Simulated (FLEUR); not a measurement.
## Convergence study of the basis cutoff for Tl (P-3m1, 2 atoms in the cell)

```
Tl
1.0
    1.72481    -2.98746     0.00000
    1.72481     2.98746     0.00000
    0.00000     0.00000     5.50344
Tl
2
Direct
  0.33333   0.66667   0.25909
  0.66667   0.33333   0.75000
```

Level of theory: PBE, all-electron FLAPW (FLEUR), scalar-relativistic valence.

Base settings: Kmax = 3.8 1/bohr; GmaxXC = 11.4 1/bohr; xcFunctional = pbe; jspins = 1; l_soc = F; mode = hist; fermiSmearingEnergy = 0.00367493 Htr; mesh (inpgen div1-3) = 4 4 2; inpgen gamma flag = true; Gmax = 11.4 1/bohr.

Moved along: Gmax, GmaxXC.

The second cell is the first with its lattice scaled by 0.98.

The mesh stays at the base's, so the ladder's end is converged at best in this setting alone.

Only quantities that move along the ladder and can be compared are tabulated.

The starting cell has typed, rounded lattice constants, without a prior relaxation at this level. Its lattice was rescaled by up to half a per cent. One atom was moved a little off its site on purpose. Values depend on the basis (sphere radii, cutoffs, local orbitals), which need not be converged.

```csv
Kmax,free energy less the last step's (meV/atom),energy of the compressed cell less the first (meV/atom)
2.25 1/bohr,3119.01,-119.92
2.4 1/bohr,1852.47,54.23
2.55 1/bohr,1071.69,64.38
2.69 1/bohr,659.38,63.24
2.82 1/bohr,397.13,53.70
2.94 1/bohr,245.13,69.74
3.18 1/bohr,96.56,67.90
3.4 1/bohr,37.57,74.83
3.6 1/bohr,16.31,73.83
3.8 1/bohr,6.47,74.75
3.99 1/bohr,2.88,74.70
4.16 1/bohr,1.32,74.70
4.42 1/bohr,0.38,74.70
4.65 1/bohr,0.12,74.68
5.03 1/bohr,0.00,74.67
```

Coarsest Kmax that holds the free energy within 1 meV/atom of the last step, with all finer ones: 4.42 1/bohr; the step before is off by 1.3 meV/atom.

Coarsest Kmax that holds the energy of the compressed cell less the first within 0.2 meV/atom of the last step, with all finer ones: 3.8 1/bohr; the step before is off by 0.84 meV/atom.

The energy difference between the two cells stays within 1 meV/atom of the last step's from 3.4 1/bohr on, the total only from 4.42 1/bohr on: much of the error is common to both cells and cancels.
